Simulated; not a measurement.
Start from Eu in the bcc (W type) structure (space group Im-3m, No. 229; a = 4.236 Å as relaxed with PBEsol, which is much shorter than measured, so the densities below are too high; set ferromagnetic).

Method: DFT with PBEsol, PAW potentials and a 420 eV plane-wave cutoff, spin-orbit coupling left out.

One change was made to it. Results:

The largest site moment hardly moves (from 6.97 μB to 6.95 μB); the density grows by 0.28 g/cm³, from 6.64 g/cm³ to 6.92 g/cm³; the magnetic state is still ferromagnetic.

What was done to the base?
A) pressure 0.3 GPa
B) pressure 0.7 GPa
C) pressure 3 GPa
D) pressure 10 GPa
E) pressure 7.5 GPa

B, pressure 0.7 GPa. For comparison, the density in the other runs: pressure 7.5 GPa gives 8.86 g/cm³; pressure 10 GPa gives 9.46 g/cm³; pressure 0.3 GPa gives 6.76 g/cm³; pressure 3 GPa gives 7.68 g/cm³.

Other magnetic orders, which the real material may have, were not ruled out. The state of the 4f shell was not checked for lower solutions. Load acts through the strain it causes; cell and atoms are relaxed under it. Whether these cells are dynamically stable was not tested. Competing high-pressure phases were not computed.
